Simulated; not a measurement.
**Point defect H on the P site (H_P) in zinc-blende BP**

All values below come from PBE, PAW (plane waves to 420 eV). Cell: 64 sites, 2×2×2; final energies on a 2×2×2 shifted mesh. Site at the start: the P site. Finite-size correction: monopole term and site-potential alignment. Dielectric constants: PBE linear response of the host. Host gap at this level: 1.25 eV. A cell of this size leaves errors of a few tenths of an eV. Levels are measured in PBE's own, too narrow, gap. Spin–orbit coupling is left out. Each state is the lowest found from its start.

| charge | moment (μB) | largest move off a lattice site (Å) | image correction with alignment (eV) |
|---|---|---|---|
| +2† | not spin-polarised | 0.72 | 0.13 |
| +1† | fractional | 0.81 | -0.13 |
| 0 | not spin-polarised | 0.90 | 0.00 |
| −1† | fractional | 0.89 | 0.51 |

† Not settled in this cell, so no level is given: charge +2: level within 0.1 eV of a band edge or past it; charge +1: fractional moment, a level filled in part; charge −1: fractional moment, a level filled in part, level within 0.1 eV of a band edge or past it.

Starting moments that weren't kept: charge +1 began with 1 μB and ended with 0.5; charge −1 began with 1 μB and ended with 0.5.
